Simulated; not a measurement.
Formation energy of the localised charge states of Ru on the Si site (Ru_Si) in alpha quartz (start: the Si site; 72-site cell, 2×2×2 Γ-centred sampling) against the Fermi level, Si-rich (Δμ(Si) = 0.00 eV, Δμ(Ru) = -1.27 eV, bounded by RuSi (P2_13); only phases computed here count, gases as isolated molecules at 0 K). Computed with PBE, PAW (plane waves to 420 eV).

Charges with a result: +1, 0, −1. Others weren't obtained, and one of them could lie lower, also by skipping a charge.

Details: 72-site cell; 2×2×2 Γ-centred k-points; host gap 5.68 eV; charged states image-corrected; finite-size errors of tenths of an eV; flagged in the runs: a host whose relaxation on this sampling wasn't shown to rest, a strain field that reaches the edge of the cell.

```json
[
 {"E_F − E_VBM (eV)": "0.00", "q = +1": "8.12", "q = 0": "9.75", "q = −1": "13.60"},
 {"E_F − E_VBM (eV)": "0.71", "q = +1": "8.83", "q = 0": "9.75", "q = −1": "12.89"},
 {"E_F − E_VBM (eV)": "1.42", "q = +1": "9.54", "q = 0": "9.75", "q = −1": "12.18"},
 {"E_F − E_VBM (eV)": "2.13", "q = +1": "10.25", "q = 0": "9.75", "q = −1": "11.46"},
 {"E_F − E_VBM (eV)": "2.84", "q = +1": "10.96", "q = 0": "9.75", "q = −1": "10.75"},
 {"E_F − E_VBM (eV)": "3.55", "q = +1": "11.67", "q = 0": "9.75", "q = −1": "10.04"},
 {"E_F − E_VBM (eV)": "4.26", "q = +1": "12.38", "q = 0": "9.75", "q = −1": "9.33"},
 {"E_F − E_VBM (eV)": "4.97", "q = +1": "13.09", "q = 0": "9.75", "q = −1": "8.62"},
 {"E_F − E_VBM (eV)": "5.68", "q = +1": "13.80", "q = 0": "9.75", "q = −1": "7.91"}
]
```

Crossings of the lowest lines: (+1/0) at 1.63 eV; (0/−1) at 3.85 eV.
